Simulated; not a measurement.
# KCl, pressure series

Start from KCl in the rock salt structure (space group Fm-3m, No. 225; a = 6.243 Å).

Cell and atoms are relaxed at each pressure.

Level of theory: PBEsol (PAW, without spin-orbit coupling).

| variant | lattice parameter a | band gap | electron mass |
|---|---|---|---|
| base | 6.243 Å | 5.10 eV | 0.43 mₑ (at Γ) |
| pressure −2 GPa | 6.586 Å | 4.63 eV | 0.46 mₑ (at Γ) |
| pressure −1 GPa | 6.376 Å | 4.90 eV | 0.45 mₑ (at Γ) |
| pressure 0.3 GPa | 6.211 Å | 5.15 eV | 0.43 mₑ (at Γ) |
| pressure 0.7 GPa | 6.171 Å | 5.22 eV | 0.43 mₑ (at Γ) |
| pressure 1.5 GPa | [?] | 5.34 eV | 0.43 mₑ (at Γ) |
| pressure 3 GPa | 5.998 Å | 5.53 eV | 0.42 mₑ (at Γ) |
| pressure 5 GPa | 5.890 Å | 5.74 eV | 0.41 mₑ (at Γ) |
| pressure 7.5 GPa | 5.784 Å | [?] | 1.2 mₑ along k, 0.45 mₑ across (at X) |
| pressure 10 GPa | 5.699 Å | [?] | 1.2 mₑ along k, 0.43 mₑ across (at X) |

Q: Complete the table.

A: 
- pressure 1.5 GPa, lattice parameter a: 6.101 Å
- pressure 7.5 GPa, band gap: 5.96 eV
- pressure 10 GPa, band gap: 5.85 eV

Load acts through the strain it causes; cell and atoms are relaxed under it. Effective masses come from finite differences of ±0.01 Å⁻¹. Along k means along the line from Γ to the band edge. Whether these cells are dynamically stable was not tested. No other phases were tried under pressure.
